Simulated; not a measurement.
System: ZnS (P3m1, No. 156, 36 atoms in the cell; start mp-556989; a measured phase of this formula has another space group). Method: PBEsol (plane waves, PAW).

Numerical settings: plane-wave cutoff 520 eV, 12×12×1 k mesh (along the axes of the cell as run), Fermi–Dirac smearing 0.01 eV, scalar-relativistic PAW data made under PBE.

Cell (relaxed at this level):

```
CELL_PARAMETERS angstrom
      3.78594     0.00000     0.00000
     -1.89297     3.27872     0.00000
      0.00000     0.00000    55.73075
ATOMIC_POSITIONS crystal
  Zn 0.00000 0.00000 0.16668
  Zn 0.00000 0.00000 0.55554
  Zn 0.66667 0.33333 0.27770
  Zn 0.66667 0.33333 0.72225
  Zn 0.00000 0.00000 0.77784
  Zn 0.00000 0.00000 0.44439
  Zn 0.00000 0.00000 0.66669
  Zn 0.33333 0.66667 0.05565
  Zn 0.33333 0.66667 0.61110
  Zn 0.66667 0.33333 0.11116
  Zn 0.33333 0.66667 0.22219
  Zn 0.66667 0.33333 0.94456
  Zn 0.33333 0.66667 0.38879
  Zn 0.00000 0.00000 0.33321
  Zn 0.33333 0.66667 0.83340
  Zn 0.00000 0.00000 0.00016
  Zn 0.66667 0.33333 0.49995
  Zn 0.00000 0.00000 0.88900
  S  0.33333 0.66667 0.43049
  S  0.00000 0.00000 0.04177
  S  0.00000 0.00000 0.59714
  S  0.66667 0.33333 0.15279
  S  0.66667 0.33333 0.76395
  S  0.33333 0.66667 0.09728
  S  0.66667 0.33333 0.98625
  S  0.00000 0.00000 0.70829
  S  0.00000 0.00000 0.81944
  S  0.00000 0.00000 0.37483
  S  0.66667 0.33333 0.31932
  S  0.33333 0.66667 0.65279
  S  0.00000 0.00000 0.93060
  S  0.00000 0.00000 0.48599
  S  0.33333 0.66667 0.26381
  S  0.66667 0.33333 0.54164
  S  0.00000 0.00000 0.20830
  S  0.33333 0.66667 0.87510
```

Give the computed band gap.


band gap: 2.11 eV (direct)

Static lattice: no zero-point or thermal effects.

Computing time: around 22 core-minutes (rough).

A start named mp-… is a Materials Project structure, which need not be a measured phase.

The program is a quantum-chemistry and plane-wave code.
